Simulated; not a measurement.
Hops of point defects in hcp Ru, each between lowest sites run for its defect: PBE bands (plane waves to 420 eV, PAW, climbing-image NEB) beside the CHGNet universal potential on its own band (it has no charge state). Static nuclei, no finite-size correction. The rows are a random draw from the bands that converged and passed our checks of state and shape. Saddle orders were checked for a part of the study's bands only and are not shown. Vacancies start on their lattice site; split forms were not set up. Spin-orbit coupling is left out.

| Row | Defect | Route | Hop (Å) | Cell and PBE mesh | CHGNet k-points | PBE barrier x (eV) | CHGNet barrier y (eV) |
|---|---|---|---|---|---|---|---|
| 1 | Si-vacancy pair (Si on Ru, Ru vacant), charge 0 | Si changes places with the vacancy (Si-vacancy distance between ideal sites 2.66 Å throughout) | 2.57 | 36 sites, 2×2×2 shifted along c | none | 0.49 | 0.66 |
| 2 | Au-vacancy pair (Au on Ru, Ru vacant), charge 0 | Au changes places with the vacancy (Au-vacancy distance between ideal sites 2.66 Å throughout) | 2.45 | 36 sites, 2×2×2 shifted along c | none | 1.50 | 0.33 |
| 3 | Ag-vacancy pair (Ag on Ru, Ru vacant), charge 0 | Ag changes places with the vacancy (Ag-vacancy distance between ideal sites 2.66 Å throughout) | 2.42 | 36 sites, 2×2×2 shifted along c | none | 1.25 | 0.21 |
| 4 | interstitial N, charge 0 | N moves farthest | 2.14 | 36 sites, 3×3×3 shifted along c | none | 0.96 | 1.39 |
| 5 | Pt-vacancy pair (Pt on Ru, Ru vacant), charge 0 | Pt changes places with the vacancy (Pt-vacancy distance between ideal sites 2.66 Å throughout) | 2.54 | 36 sites, 2×2×2 shifted along c | none | 2.06 | 0.65 |
| 6 | Cu-vacancy pair (Cu on Ru, Ru vacant), charge 0 | Cu changes places with the vacancy (Cu-vacancy distance between ideal sites 2.66 Å throughout) | 2.59 | 36 sites, 3×3×3 shifted along c | none | 1.19 | 0.52 |
| 7 | Sn-vacancy pair (Sn on Ru, Ru vacant), charge 0 | Sn changes places with the vacancy (Sn-vacancy distance between ideal sites 2.66 Å throughout) | 2.29 | 36 sites, 2×2×2 shifted along c | none | 0.72 | ? |

Problem. Fit a straight line y = a x + b to rows 1 to 6, predict row 7, and compare with the computed value.

Solution. Means: x̄ = 1.242, ȳ = 0.627 eV. Sums: Sxx = 1.383, Sxy = -0.296 eV². So a = Sxy/Sxx = -0.214 and b = ȳ − a x̄ = 0.893 eV, with a scatter of 0.45 eV about the line. Row 7: -0.214 × 0.72 + 0.893 ≈ 0.74 eV. The computed CHGNet value is 0.30 eV, -0.44 eV from the line, within the scatter. That is no success of the fit: the scatter is as large as the spread of the CHGNet barriers themselves, so the slope, its negative sign included, is not significant. In these rows the PBE barrier does not predict the CHGNet one, and a line cannot correct one into the other.
